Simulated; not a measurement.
Consider F vacancy in ZnF2 (P4_2/mnm), charge state +1. Computed with PBE, PAW (plane waves to 420 eV).

Cell of 72 host sites held at the relaxed PBE lattice; the Γ point alone; Fermi-Dirac width 0.01 eV, spin-restricted; finite-size errors left in. No zero-point or tunnelling terms. The charge state is imposed; whether it is stable for some Fermi level was not computed. Forms of the defect that were not tried may lie lower.

Barriers: single points on a 2×2×2 k-point mesh shifted by half a step at the bands' geometries.

The step: one F atom jumps into the vacancy from a nearby F site. Atoms about the jump, Cartesian Å from the middle of the jump, before and after:

| atom | x0 | y0 | z0 | x1 | y1 | z1 |
|---|---|---|---|---|---|---|
| F1 | 0.23 | 1.12 | 0.75 | -0.23 | -1.12 | -0.75 |
| Zn2 | 1.37 | 0.42 | -0.77 | 1.34 | 0.13 | -0.91 |
| Zn3 | -1.32 | -2.27 | 0.96 | -1.19 | -2.13 | 0.82 |
| Zn4 | 1.19 | 0.24 | 2.39 | 1.34 | 0.13 | 2.54 |
| F5 | 2.07 | -0.71 | 0.75 | 2.04 | -0.56 | 0.82 |
| F6 | -0.27 | -1.22 | 2.37 | -0.23 | -1.12 | 2.38 |
| F7 | -2.57 | -0.69 | 0.79 | -2.66 | -0.68 | 0.81 |
| F8 | -2.14 | 1.74 | -0.77 | -2.05 | 1.69 | -0.71 |
| F9 | 0.24 | 1.13 | -2.29 | 0.30 | 1.18 | -2.33 |
| Zn10 | -1.20 | 2.67 | 0.81 | -1.35 | 2.82 | 0.82 |
| F11 | -2.12 | 1.72 | 2.39 | -2.05 | 1.69 | 2.34 |
| F12 | 2.76 | 1.80 | -0.77 | 2.60 | 1.71 | -0.75 |
| F13 | 0.26 | -3.52 | 0.79 | 0.25 | -3.60 | 0.82 |
| F14 | 2.07 | -0.72 | -2.29 | 2.20 | -0.73 | -2.46 |
| F15 | -2.02 | -2.97 | -0.77 | -2.12 | -3.05 | -0.78 |
| F16 | -0.23 | 3.60 | -0.77 | -0.21 | 3.52 | -0.70 |
| Zn17 | -3.58 | 0.27 | -0.77 | -3.59 | 0.26 | -0.77 |
| F18 | -2.57 | -0.69 | -2.34 | -2.64 | -0.66 | -2.35 |
| F19 | 2.65 | 1.70 | 2.36 | 2.59 | 1.71 | 2.38 |
| F20 | 0.26 | 1.18 | 3.99 | 0.30 | 1.18 | 3.96 |
| Zn21 | -1.32 | -2.27 | -2.50 | -1.20 | -2.13 | -2.36 |
| Zn22 | -1.20 | 2.67 | -2.36 | -1.17 | 2.65 | -2.35 |

Problem. Where do these atoms stand at the saddle point, and how high is it?

Solution. 
| atom | x | y | z |
|---|---|---|---|
| F1 | -0.10 | 0.05 | 0.33 |
| Zn2 | 1.40 | 0.29 | -0.84 |
| Zn3 | -1.15 | -1.96 | 0.91 |
| Zn4 | 1.30 | 0.14 | 2.40 |
| F5 | 2.32 | -0.59 | 0.83 |
| F6 | -0.15 | -1.26 | 2.54 |
| F7 | -2.69 | -0.67 | 0.83 |
| F8 | -2.15 | 1.78 | -0.77 |
| F9 | 0.27 | 1.16 | -2.37 |
| Zn10 | -1.32 | 2.76 | 0.79 |
| F11 | -2.07 | 1.71 | 2.33 |
| F12 | 2.65 | 1.82 | -0.77 |
| F13 | 0.29 | -3.45 | 0.78 |
| F14 | 2.11 | -0.72 | -2.37 |
| F15 | -1.97 | -2.86 | -0.74 |
| F16 | -0.19 | 3.53 | -0.72 |
| Zn17 | -3.60 | 0.29 | -0.77 |
| F18 | -2.57 | -0.63 | -2.34 |
| F19 | 2.57 | 1.75 | 2.33 |
| F20 | 0.29 | 1.17 | 3.91 |
| Zn21 | -1.31 | -2.22 | -2.48 |
| Zn22 | -1.16 | 2.66 | -2.37 |
It lies 0.53 eV above the start and 0.53 eV above the end. The program found a first-order saddle point.
